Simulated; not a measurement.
## ZrS2: response to strain

The reference is ZrS2 in the CdI2 type structure (space group P-3m1, No. 164; a = 3.635 Å, c = 5.720 Å; layered, stacked along the Cartesian z axis). Axes: x lies along a and z along c of the hexagonal cell.

Strains are applied to the cell and any free atomic positions relax.

Level of theory: plane-wave PAW DFT at the PBE-D3(BJ) level (unnamed code 420 eV), spin-orbit coupling left out.

Candidates:
(a) uniaxial strain ε_xx = +1.00 %
(b) uniaxial strain ε_xx = +2.00 %
(c) uniaxial strain ε_xx = −2.50 %
(d) uniaxial strain ε_xx = +1.50 %

Notes on the quantities. energy relative to the base: free energy F.

Question: Order them by energy relative to the base, highest first.

Answer: (c) uniaxial strain ε_xx = −2.50 % (+6.1 meV/atom), (b) uniaxial strain ε_xx = +2.00 % (+3.6 meV/atom), (d) uniaxial strain ε_xx = +1.50 % (+2.0 meV/atom), (a) uniaxial strain ε_xx = +1.00 % (+0.9 meV/atom)

Whether these cells are dynamically stable was not tested.
